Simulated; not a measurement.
A geometry from early in the relaxation of the (111) surface of fcc Ni, ferromagnetic, top plane shifted to the other hollow (bottom of the slab: a bare face, its two planes held).

```xyz
6
Lattice="2.4886 0.0000 0.0000 -1.2443 2.1552 0.0000 0.0000 0.0000 27.0000" Properties=species:S:1:pos:R:3 pbc="T T T"
Ni     0.0000     1.4368     8.1702
Ni     1.2443     0.7184    10.2021
Ni     0.0000     0.0000    12.2340
Ni     0.0000     1.4368    14.2660
Ni     1.2443     0.7184    16.2979
Ni     0.0000     1.4368    18.8298
```

Model: 6-atom slab, 10.7 Å thick at the start, 17x17x1 mesh, Fermi-Dirac 0.1 eV, dipole correction, one frame; held to the start's symmetry, so lower structures may exist; spin-polarised, no spin-orbit, no U.

Question: Which of the free atoms feel forces over three tenths of the largest in PBE, and what are they? Held atoms (counted from 1): 1, 2.

Answer: 

```json
[
 {"atom": "Ni6", "Fx (eV/Å)": "0.00", "Fy": "0.00", "Fz": "-1.02"},
 {"atom": "Ni5", "Fx (eV/Å)": "0.00", "Fy": "0.00", "Fz": "0.90"}
]
```
